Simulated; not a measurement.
LiH (rock salt), {100} plane, cut in the gap of 2.00 Å between HLi and HLi layers, slip along <100>. One fault in a tilted cell, atoms relaxed along the normal alone, height held. The relaxation kept the symmetry of its start, so a lower minimum of less symmetry isn't excluded. Γ-centred 9×9×2 mesh, Fermi-Dirac smearing of 0.05 eV. On the geometry relaxed with PBE (plane waves, PAW), PBE's highest fault energy of the shifts 1/6, 1/3, 1/2 and 2/3 is 1.09 J/m². Scalar-relativistic, no spin-orbit coupling.

Question: What does r2SCAN give on the same geometry, and which way does PBE differ? What does the single point cost against one with a GGA (PBEsol)?

Answer: 1.14 J/m²: PBE lies below it by 5 %. The others differ from it by -12 % (LDA), -3 % (PBEsol). A single point costs under twice PBEsol's. r2SCAN is a yardstick, not the exact value, and runs at PBE's lattice, where the bulk stands at -2.7 GPa in LDA, -0.7 GPa in PBEsol, 0.0 GPa in r2SCAN.
